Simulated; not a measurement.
An input for TaSi2 (CrSi2 (C40) type start, 36-atom cell) (the start is hexagonal, P6_222; the relaxation in this cell holds only the orthorhombic symmetry C222):

Input:
```yaml
crystal:
  lattice:
    - [-4.7686301, 0.0, -6.52141]
    - [4.7686301, 0.0, -6.52141]
    - [0.0, -8.2595097, 0.0]
  atoms:
    - { symbol: Ta, position: [0.7916667, 0.0416667, 0.25] }
    - { symbol: Ta, position: [0.2916667, 0.5416667, 0.25] }
    - { symbol: Ta, position: [0.5416667, 0.2916667, 0.75] }
    - { symbol: Ta, position: [0.0416667, 0.7916667, 0.75] }
    - { symbol: Ta, position: [0.25, 0.25, 0.5] }
    - { symbol: Ta, position: [0.75, 0.75, 0.5] }
    - { symbol: Ta, position: [0.0, 0.5, 0.0] }
    - { symbol: Ta, position: [0.5, 0.0, 0.0] }
    - { symbol: Ta, position: [0.2083333, 0.9583333, 0.25] }
    - { symbol: Ta, position: [0.7083333, 0.4583333, 0.25] }
    - { symbol: Ta, position: [0.9583333, 0.2083333, 0.75] }
    - { symbol: Ta, position: [0.4583333, 0.7083333, 0.75] }
    - { symbol: Si, position: [0.25, 0.25, 0.158615] }
    - { symbol: Si, position: [0.75, 0.75, 0.158615] }
    - { symbol: Si, position: [0.0, 0.5, 0.658615] }
    - { symbol: Si, position: [0.5, 0.0, 0.658615] }
    - { symbol: Si, position: [0.4643721, 0.7022946, 0.0793075] }
    - { symbol: Si, position: [0.9643721, 0.2022946, 0.0793075] }
    - { symbol: Si, position: [0.2143721, 0.9522946, 0.5793075] }
    - { symbol: Si, position: [0.7143721, 0.4522946, 0.5793075] }
    - { symbol: Si, position: [0.5477054, 0.2856279, 0.4206925] }
    - { symbol: Si, position: [0.0477054, 0.7856279, 0.4206925] }
    - { symbol: Si, position: [0.2977054, 0.5356279, 0.9206925] }
    - { symbol: Si, position: [0.7977054, 0.0356279, 0.9206925] }
    - { symbol: Si, position: [0.5, 0.0, 0.341385] }
    - { symbol: Si, position: [0.0, 0.5, 0.341385] }
    - { symbol: Si, position: [0.25, 0.25, 0.841385] }
    - { symbol: Si, position: [0.75, 0.75, 0.841385] }
    - { symbol: Si, position: [0.9522946, 0.2143721, 0.4206925] }
    - { symbol: Si, position: [0.4522946, 0.7143721, 0.4206925] }
    - { symbol: Si, position: [0.7022946, 0.4643721, 0.9206925] }
    - { symbol: Si, position: [0.2022946, 0.9643721, 0.9206925] }
    - { symbol: Si, position: [0.5356279, 0.2977054, 0.0793075] }
    - { symbol: Si, position: [0.0356279, 0.7977054, 0.0793075] }
    - { symbol: Si, position: [0.2856279, 0.5477054, 0.5793075] }
    - { symbol: Si, position: [0.7856279, 0.0477054, 0.5793075] }
basis:
  ecutwfc: 420
  ecutrho_ratio: 4
  xc_grid: 2
kpoints:
  mp_grid: { grid: [4, 4, 4] }
hamiltonian:
  xc: pbe
  dispersion: none
  pseudopotentials: { kind: paw }
scf:
  n_extra_bands: 36
  occupations: { method: fermi_dirac, width: 0.05 }
output:
  forces: true
  stress: true
relax:
  f_tol: 0.03
  max_steps: 90
  cell: { stress_tol: 0.15 }
```

Level of theory: PBE (plane waves to 420 eV, PAW). Scalar-relativistic, without spin–orbit coupling; the runs are not spin-polarised. Its k-point mesh 4×4×4, Fermi–Dirac width 0.05 eV.

What does the end of the output print (band table and long remarks left out, numbers rounded to eight decimals)?


```
SCF converged after 3 iterations
Free energy (F): -134463.766489 eV
Harris-Foulkes:  -134463.766489 eV  (|F-HF|=4.07e-10)
Internal energy: -134463.666240 eV  (E = F + TS)
E sigma→0 (E₀):  -134463.716364 eV
Entropy (-TS):   -0.100249 eV (-2.785 meV/atom)
Fermi energy:    14.972673 eV
--- Per-component energies (eV) ---
  E_band       = -1076.380433
  E_kinetic    = 5436.333499
  E_local      = -9436.740162  (includes V_loc(G=0)·N_el)
  E_nonlocal   = 782.225978
  E_hartree    = 3597.279664
  E_xc         = -3988.800262
  E_vxc        = -3628.827831  (∫ρ·V_xc dr)
  E_paw        = -113069.126117  (= ΣΔE_a)
  E_vpaw       = -1423.932907  (= ΣTr[D̂ρ^β])
  E_aug_tail   = 0.002044  (compensation charges beyond the density's cutoff)
  E_ewald      = -17784.840883
  E_smearing   = -0.100249  (= −TS)
  E_closure    = 0.000000  (closes the sum)
  Σ components = -134463.766489   (vs F -134463.766489, Δ=0.00e0)
--- Forces (eV/Å), atoms counted from 1 ---
  atom   1  Ta    0.00000000     0.00000000     0.00071880
  atom   2  Ta    0.00000000    0.00000000     0.00071880
  atom   3  Ta    0.00000000    0.00000000     0.00071880
  atom   4  Ta    0.00000000     0.00000000     0.00071880
  atom   5  Ta    0.00000000    0.00000000    0.00000000
  atom   6  Ta    0.00000000     0.00000000    0.00000000
  atom   7  Ta    0.00000000     0.00000000    0.00000000
  atom   8  Ta    0.00000000     0.00000000    0.00000000
  atom   9  Ta     0.00000000     0.00000000    -0.00071880
  atom  10  Ta     0.00000000    0.00000000    -0.00071880
  atom  11  Ta     0.00000000     0.00000000    -0.00071880
  atom  12  Ta     0.00000000     0.00000000    -0.00071880
  atom  13  Si    0.00000000    -0.00090536     0.00000000
  atom  14  Si    0.00000000    -0.00090536     0.00000000
  atom  15  Si    0.00000000    -0.00090536     0.00000000
  atom  16  Si    0.00000000    -0.00090536     0.00000000
  atom  17  Si     0.00068988    -0.00117782    -0.00098776
  atom  18  Si     0.00068988    -0.00117782    -0.00098776
  atom  19  Si     0.00068988    -0.00117782    -0.00098776
  atom  20  Si     0.00068988    -0.00117782    -0.00098776
  atom  21  Si     0.00068988     0.00117782     0.00098776
  atom  22  Si     0.00068988     0.00117782     0.00098776
  atom  23  Si     0.00068988     0.00117782     0.00098776
  atom  24  Si     0.00068988     0.00117782     0.00098776
  atom  25  Si     0.00000000     0.00090536    0.00000000
  atom  26  Si     0.00000000     0.00090536    0.00000000
  atom  27  Si     0.00000000     0.00090536    0.00000000
  atom  28  Si     0.00000000     0.00090536    0.00000000
  atom  29  Si    -0.00068988     0.00117782    -0.00098776
  atom  30  Si    -0.00068988     0.00117782    -0.00098776
  atom  31  Si    -0.00068988     0.00117782    -0.00098776
  atom  32  Si    -0.00068988     0.00117782    -0.00098776
  atom  33  Si    -0.00068988    -0.00117782     0.00098776
  atom  34  Si    -0.00068988    -0.00117782     0.00098776
  atom  35  Si    -0.00068988    -0.00117782     0.00098776
  atom  36  Si    -0.00068988    -0.00117782     0.00098776
  max |Σ_I F_I| component: 2.60e-17 eV/Å
--- Stress (GPa, compression-positive) ---
        0.014836      0.000000       0.000000
       0.000000       0.024950       0.000000
        0.000000       0.000000       0.017982
  P = ⅓ Tr σ = 0.0193 GPa (0.193 kbar)
--- Relaxed structure (4 steps of the walk, 4 accepted, 1 SCFs on fresh bases) ---
  F+E_penalty+E_count = -134463.76648913 eV   max|allowed force component| = 1.178e-3 eV/Å   (the final SCF, on the basis selected at the relaxed cell)
  cell:  # Å, volume = 527.7064 Å³
    - [-4.80778144, 0.0, -6.59774725]
    - [4.80778144, 0.0, -6.59774725]
    - [0.0, -8.31805891, 0.0]
  atoms:
    - { symbol: Ta, position: [0.79171916, 0.04171916, 0.25] }
    - { symbol: Ta, position: [0.29171916, 0.54171916, 0.25] }
    - { symbol: Ta, position: [0.54171916, 0.29171916, 0.75] }
    - { symbol: Ta, position: [0.04171916, 0.79171916, 0.75] }
    - { symbol: Ta, position: [0.25000000, 0.25000000, 0.5] }
    - { symbol: Ta, position: [0.75000000, 0.75000000, 0.5] }
    - { symbol: Ta, position: [0.0, 0.5, 0.0] }
    - { symbol: Ta, position: [0.5, 0.0, 0.0] }
    - { symbol: Ta, position: [0.20828084, 0.95828084, 0.25] }
    - { symbol: Ta, position: [0.70828084, 0.45828084, 0.25] }
    - { symbol: Ta, position: [0.95828084, 0.20828084, 0.75] }
    - { symbol: Ta, position: [0.45828084, 0.70828084, 0.75] }
    - { symbol: Si, position: [0.25000000, 0.25000000, 0.15899504] }
    - { symbol: Si, position: [0.75000000, 0.75000000, 0.15899504] }
    - { symbol: Si, position: [0.0, 0.5, 0.65899504] }
    - { symbol: Si, position: [0.5, 0.0, 0.65899504] }
    - { symbol: Si, position: [0.46426611, 0.70258175, 0.07951068] }
    - { symbol: Si, position: [0.96426611, 0.20258175, 0.07951068] }
    - { symbol: Si, position: [0.21426611, 0.95258175, 0.57951068] }
    - { symbol: Si, position: [0.71426611, 0.45258175, 0.57951068] }
    - { symbol: Si, position: [0.54741825, 0.28573389, 0.42048932] }
    - { symbol: Si, position: [0.04741825, 0.78573389, 0.42048932] }
    - { symbol: Si, position: [0.29741825, 0.53573389, 0.92048932] }
    - { symbol: Si, position: [0.79741825, 0.03573389, 0.92048932] }
    - { symbol: Si, position: [0.5, 0.0, 0.34100496] }
    - { symbol: Si, position: [0.0, 0.5, 0.34100496] }
    - { symbol: Si, position: [0.25000000, 0.25000000, 0.84100496] }
    - { symbol: Si, position: [0.75000000, 0.75000000, 0.84100496] }
    - { symbol: Si, position: [0.95258175, 0.21426611, 0.42048932] }
    - { symbol: Si, position: [0.45258175, 0.71426611, 0.42048932] }
    - { symbol: Si, position: [0.70258175, 0.46426611, 0.92048932] }
    - { symbol: Si, position: [0.20258175, 0.96426611, 0.92048932] }
    - { symbol: Si, position: [0.53573389, 0.29741825, 0.07951068] }
    - { symbol: Si, position: [0.03573389, 0.79741825, 0.07951068] }
    - { symbol: Si, position: [0.28573389, 0.54741825, 0.57951068] }
    - { symbol: Si, position: [0.78573389, 0.04741825, 0.57951068] }
```

Cost: about 7 core-minutes (a rough figure).
